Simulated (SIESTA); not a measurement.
A user runs SIESTA on AlGaCu2S4 (I-4, 8 atoms in the cell) and asks whether the run is sound. The aim is a self-consistent single point with DFT, LDA PW92, numerical atomic orbitals DZP, PseudoDojo LDA standard norm-conserving potentials (rewritten from UPF to PSML).

Cell that was meant: a = 6.4920 Å, b = 6.4920 Å, c = 6.4920 Å, α = 131.23°, β = 131.23°, γ = 71.45°.

Part of the input:

```
XC.authors                   PW92
PAO.BasisSize                DZP
PAO.EnergyShift              0.01 Ry
PAO.SplitNorm                0.001
PAO.SplitTailNorm            false
MeshCutoff                   400 Ry
%block kgrid.MonkhorstPack
    6   0   0  0.5
```

Output, abridged:

```
reinit: Reading from file input.fdf

reinit: System Name: AlGa(CuS2)2
reinit: System Label: siesta

   [... lines left out ...]
        2.680425   -2.680425    5.270395
        2.680425    2.680425   -5.270395

outcell: Cell vector modules (Ang)   :    6.492027    6.492027    6.492027
outcell: Cell angles (23,13,12) (deg):    131.2283    131.2283     71.4506
outcell: Cell volume (Ang**3)        :    151.4644
new_DM -- step:     1
Initializing Density Matrix...

Attempting to read DM from file... Failed...
DM filled with atomic data:

InitMesh: MESH = 72 x 72 x 54 = 279936
InitMesh: Mesh cutoff (required, used) =   400.000   440.537 Ry

stepf: Fermi-Dirac step function
        iscf     Eharris(eV)        E_KS(eV)     FreeEng(eV)     dDmax    Ef(eV) dHmax(eV)
   scf:    1   -11588.676322   -12976.612007   -12976.612073 84.130035  0.942884129.170509
   scf:    2   -13258.756579   -13591.858204   -13591.858204 64.688660 -4.542105 48.385270
   scf:    3   -13665.481337   -13631.731244   -13631.731244 10.252167 -2.473818 31.683755
   scf:    4   -13665.818141   -13650.857990   -13650.857990  5.940235 -2.401081 15.489567
   scf:    5   -13657.410999   -13657.114488   -13657.114488  5.038619 -2.886824  2.667274
   [... 7 lines left out ...]
   scf:   13   -13657.303327   -13657.303328   -13657.303328  0.001626 -3.330615  0.001001
   scf:   14   -13657.303328   -13657.303328   -13657.303328  0.000340 -3.330765  0.000096
   scf:   15   -13657.303328   -13657.303328   -13657.303328  0.000086 -3.330775  0.000014
   scf:   16   -13657.303328   -13657.303328   -13657.303328  0.000009 -3.330777  0.000006
SCF Convergence by DM+H criterion
max |DM_out - DM_in|         :     0.0000086139
max |H_out - H_in|      (eV) :     0.0000060188
SCF cycle converged after 16 iterations

Using DM_out to compute the final energy and forces

siesta: E_KS(eV) =           -13657.3033

siesta: E_KS - E_eggbox =    -13657.3033

siesta: Atomic forces (eV/Ang):
     1    0.000030    0.000305    0.000788
     2   -0.000431    0.000035    0.000254
     3    0.000878    0.000996   -0.001903
     4    0.001115    0.000851   -0.001132
     5    0.472855    0.066275   -0.071363
     6    0.068799   -0.476656    0.069041
     7   -0.474811   -0.068700   -0.069113
     8   -0.071314    0.473319    0.068020
   Tot   -0.002880   -0.003575   -0.005408
   Max    0.476656
   [... lines left out ...]
siesta: FreeEng =    -13657.303328
siesta: Cell volume =        151.464368 Ang**3
siesta:         -51.89489962        -62.01381705  kBar
   [... lines left out ...]

mulliken: Qtot =       78.000

Mulliken Atomic Populations:
Atom #   charge [q] valence [e]  Species
     1    -0.383692    3.383692  Al
     2    -0.350412   13.350412  Ga
     3     0.087194   18.912806  Cu
     4     0.088875   18.911125  Cu
     5     0.139488    5.860512  S
     6     0.139538    5.860462  S
     7     0.139488    5.860512  S
     8     0.139522    5.860478  S
 Total    -0.000000
```

Q: Can these results be used? Check the input.

A: The run is not sound. The fault is a split norm that is too small. The second zeta is cut where the first orbital's tail holds this norm, and too small a value may not be reachable. To fix it, use the usual split norm. The run converged in 16 iterations without an error; against the sound input the free energy rises by 39.5 meV/atom, the pressure goes from -5.53 to -5.19 GPa, the largest force goes from 0.299 to 0.487 eV/Å and the gap on the mesh goes from 1.657 to 1.808 eV. The full log also holds: “* WARNING: effective split_norm is quite small. Orbitals will be very similar.”.

The sound input it was made from differs as follows (other fixes are possible):
```diff
-PAO.SplitNorm                0.001
-PAO.SplitTailNorm            false
```

With that input, the run converged in 15 iterations: free energy E − TS -13657.6190 eV; top of the valence band (on the code's own zero) -4.14 eV; gap on the k-point mesh 1.66 eV; pressure -5.53 GPa; largest force (vector length) 0.299 eV/Å (DFT, LDA PW92, numerical atomic orbitals DZP, PseudoDojo LDA standard norm-conserving potentials (rewritten from UPF to PSML)).

On the sound input: the starting cell comes from a database of computed structures (which also holds hypothetical and non-ambient phases and stackings), without a prior relaxation at this level. Values carry the incompleteness of an atom-centred basis. With a pressure of about -6 GPa the cell is away from its equilibrium volume at this level. The shifted mesh does not hold Γ, so a gap read on it misses any band edge there.
